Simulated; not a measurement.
The structure below was relaxed with Kohn–Sham DFT with the r2SCAN+rVV10 functional, run with PAW and 500 eV plane waves, scalar-relativistic without spin-orbit coupling.

Space group P-3m1 (No. 164); a = b = 3.0415 Å, c = 4.6472 Å, α = β = 90.00°, γ = 120.00°

| atom | site | symmetry | x | y | z |
|---|---|---|---|---|---|
| W | 2d | 3m. | 0.3333 | 0.6667 | 0.2455 |
| C | 1b | -3m. | 0.0000 | 0.0000 | 0.5000 |

Task: Write out a cell with all atoms.

Result: 
```
W2C
1.0
    3.04154     0.00000     0.00000
   -1.52077     2.63405     0.00000
    0.00000     0.00000     4.64718
W C
2 1
Cartesian
  0.00000   1.75604   1.14079
  1.52077   0.87802   3.50639
  0.00000   0.00000   2.32359
```
This is the conventional cell.

Relaxations keep the symmetry of their start, so a distortion to a lower symmetry or another phase is not found.
